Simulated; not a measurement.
**bcc Mo (0 0 1) on zinc-blende BP (0 0 1) (film strained to the substrate, started from cuts of the bulks and a machine-learned relaxation)**

A periodic stack without vacuum, bcc Mo (0 0 1) on zinc-blende BP (0 0 1) (film strained to the substrate, started from cuts of the bulks and a machine-learned relaxation): substrate slab B6P5, film Mo6, surface cells [[1, 0], [1, 1]] and [[0, 1], [-1, 0]], film strained by +1.8 and +1.8 %, outermost planes B/B and Mo/Mo as cut, which need not be the usual terminations and can put a slab off its formula.

The start was prepared with a machine-learned potential, and the result is one local minimum, with the in-plane cell held and forces under 0.04 eV/Å; the film can end far from its bulk form.

Calculation: PBE (plane waves to 420 eV, PAW). Scalar-relativistic, without spin–orbit coupling; the runs are not spin-polarised; PBE gaps are too small against experiment. Its k-point mesh 10×10×1, Fermi–Dirac width 0.05 eV.

* **interface area**: 10.4 Å²
* **period**: 21.20 Å
* **gaps between the outermost planes at the two interfaces**: 0.93 and 0.93 Å
* **B–Mo contacts across the interfaces within 1.22 times the sum of covalent radii**: 10, mean 2.46 Å
* **Mo–P contacts across the interfaces within 1.22 times the sum of covalent radii**: 4, mean 2.68 Å
* **hole barrier (PBE)**: 0.92 eV
* **electron barrier (PBE)**: 0.33 eV

```xyz
17
Lattice="3.2159 0.0003 0.1324 0.0049 3.2111 -0.1952 2.3444 -1.9153 21.4720" Properties=species:S:1:pos:R:3 pbc="T T T"
B      3.7854    -0.6949     2.9036
B      2.2781     0.7595     0.3447
B      3.6005    -0.4192     7.4296
B      2.0873     1.0489     5.0011
B      3.4102    -0.1397    12.0857
B      1.9022     1.3221     9.5271
P      3.8360     0.8379     1.6246
P      3.6492     1.1178     6.1995
P      2.1312    -0.6257     3.9628
P      3.4617     1.3928    10.7741
P      1.9458    -0.3514     8.4989
Mo     3.3095     0.0101    14.5442
Mo     1.7682     1.5233    12.8445
Mo     3.1825     0.1989    17.6257
Mo     1.6403     1.7116    15.9494
Mo     3.0540     0.3904    20.7304
Mo     4.7291     1.9020    19.1633
```
